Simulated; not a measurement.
**A computed series for BeSe: response to strain**

Start from BeSe in the zinc blende structure (space group F-43m, No. 216; a = 5.129 Å). Axes: x, y, z lie along the cube axes.

Strains are applied to the cell and any free atomic positions relax; under biaxial strain the out-of-plane vector relaxes too.

Calculations: PBEsol/PAW, without spin-orbit coupling.

Candidates:
(a) biaxial strain +0.50 %, plane normal [001], relaxed out of plane
(b) biaxial strain −2.00 %, plane normal [001], relaxed out of plane
(c) biaxial strain +1.50 %, plane normal [001], relaxed out of plane

For the base:

| Item | Result |
|---|---|
| Band gap | 2.47 eV |

Q: Order them by band gap, lowest first.

A: (b) biaxial strain −2.00 %, plane normal [001], relaxed out of plane (2.26 eV), (c) biaxial strain +1.50 %, plane normal [001], relaxed out of plane (2.29 eV), (a) biaxial strain +0.50 %, plane normal [001], relaxed out of plane (2.41 eV)

No phonon test of stability was made.
